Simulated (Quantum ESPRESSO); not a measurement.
## One base run on Ba2CdS3 (P1, 24 atoms in the cell) and variants with settings moved

```yaml
crystal:
  lattice:
    - [9.02697, 0.00000, 0.00000]
    - [0.00000, 4.38332, 0.00000]
    - [0.00000, 0.00000, 17.44619]
  atoms:
    - { symbol: Ba, position: [0.26096, 0.23884, 0.45931] }
    - { symbol: Ba, position: [0.72784, 0.74068, 0.54091] }
    - { symbol: Ba, position: [0.24062, 0.75850, 0.95963] }
    - { symbol: Ba, position: [0.76385, 0.24855, 0.04159] }
    - { symbol: Ba, position: [0.91501, 0.25406, 0.78331] }
    - { symbol: Ba, position: [0.07455, 0.74813, 0.21876] }
    - { symbol: Ba, position: [0.57975, 0.75509, 0.28420] }
    - { symbol: Ba, position: [0.42131, 0.24837, 0.71358] }
    - { symbol: Cd, position: [0.62886, 0.75655, 0.87074] }
    - { symbol: Cd, position: [0.38133, 0.24691, 0.13193] }
    - { symbol: Cd, position: [0.87770, 0.24394, 0.36551] }
    - { symbol: Cd, position: [0.12215, 0.73856, 0.62700] }
    - { symbol: S, position: [0.49025, 0.23839, 0.90499] }
    - { symbol: S, position: [0.50890, 0.75540, 0.09661] }
    - { symbol: S, position: [0.01450, 0.76293, 0.40332] }
    - { symbol: S, position: [0.98966, 0.24713, 0.59371] }
    - { symbol: S, position: [0.61960, 0.23622, 0.42465] }
    - { symbol: S, position: [0.37692, 0.75159, 0.57316] }
    - { symbol: S, position: [0.88180, 0.75760, 0.92953] }
    - { symbol: S, position: [0.12219, 0.25779, 0.07219] }
    - { symbol: S, position: [0.68238, 0.76007, 0.72861] }
    - { symbol: S, position: [0.32084, 0.24960, 0.27352] }
    - { symbol: S, position: [0.81836, 0.26137, 0.22888] }
    - { symbol: S, position: [0.18067, 0.74374, 0.77436] }
```

Base run A: LDA (PZ), GBRV 1.5 ultrasoft (LDA) pseudopotentials (Quantum ESPRESSO 7.5), self-consistent single point.

Its settings: ecutwfc = 40 Ry; ecutrho = 200 Ry; occupations = smearing; smearing = gaussian; degauss = 0.0036749 Ry; potentials = {Ba: ba_lda_v1.uspp.F.UPF, Cd: cd_lda_v1.uspp.F.UPF, S: s_lda_v1.4.uspp.F.UPF}; K_POINTS = automatic 2 3 1 0 0 0; conv_thr = 1e-10 Ry.

The starting cell comes from a database of computed structures (which also holds hypothetical and non-ambient phases and stackings), without a prior relaxation at this level. Its atoms were displaced at random from the sites of space group no. 62. In the base run, with a pressure of about -4 GPa the cell is away from its equilibrium volume at this level.

ΔF is the free energy per atom less that of run A. 

```csv
run,change,ΔF (meV/atom),pressure (GPa),largest force (eV/Å),gap on the mesh (eV)
A,base,0.00,-3.61,0.587,1.852
B,nbnd: default → 104,0.00,-3.61,0.587,1.852
C,lattice scaled by 0.985; ecutwfc: 40 Ry → 24 Ry; ecutrho: 200 Ry → 120 Ry,34.1,-3.83,0.857,1.972
```

Run C against A: The free energy rises by 34.1 meV/atom, the pressure goes from -3.61 to -3.83 GPa, the largest force goes from 0.587 to 0.857 eV/Å and the gap on the mesh goes from 1.852 to 1.972 eV. Run A's cell is stretched (negative pressure), so a small compression alone would lower the energy and bring the pressure nearer to zero. That both go the other way is an artefact of the low cutoff in run C.

Run B against A: The free energy stays essentially unchanged (within 1 meV/atom), the pressure stays at -3.61 GPa, the largest force stays at 0.587 eV/Å and the gap on the mesh stays at 1.852 eV.
